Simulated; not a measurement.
Consider a (111) superlattice of 4 double layers of MgTe and 5 of HgTe (both in the zinc blende type), in-plane lattice that of MgTe; the cell holds Mg4Te9Hg5 (MgTe held in this type, which need not be the stable form).

The numbers are results of PBE (plane waves to 420 eV, PAW), not measurements. No spin–orbit coupling; with elements this heavy it can move edges by tenths of an eV. Its k-point mesh 9×9×1, Fermi–Dirac width 0.01 eV.

Problem. Predict its period and gap.

Solution. 
- period: 34.51 Å
- in-plane lattice vector: 4.603 Å
- strain of bulk HgTe held on this lattice, in plane and along the normal: -2.12 %, then +1.57 %
- PBE gap of the superlattice over the mesh and listed points off it: under 0.05 eV
